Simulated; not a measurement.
## Response to strain in Sn

Consider Sn in the diamond structure (space group Fd-3m, No. 227; a = 6.656 Å; relaxed with 0.1 eV smearing). Axes: x, y, z lie along the cube axes.

Strains are applied to the cell and any free atomic positions relax; under biaxial strain the out-of-plane vector relaxes too.

Method: plane-wave PAW DFT at the PBE level (unnamed code 420 eV), spin-orbit coupling left out.

```tsv
biaxial strain, plane normal [111], relaxed out of plane (%)	out-of-plane strain (%)
0	0.00
0.42	-0.23
0.83	-0.46
1.25	-0.68
1.67	?
2.08	-1.13
2.5	-1.38
```

Fit ε⊥ = −νε + γε² (strains in %) to the rows shown and predict the withheld row.

Least squares on the printed values gives ν = 0.54 (the biaxial Poisson response) and γ = -0.003 (largest residual 0.01 %); this predicts -0.91 %, and the run gives -0.91 %, in agreement.

Stability against distortions was not tested.
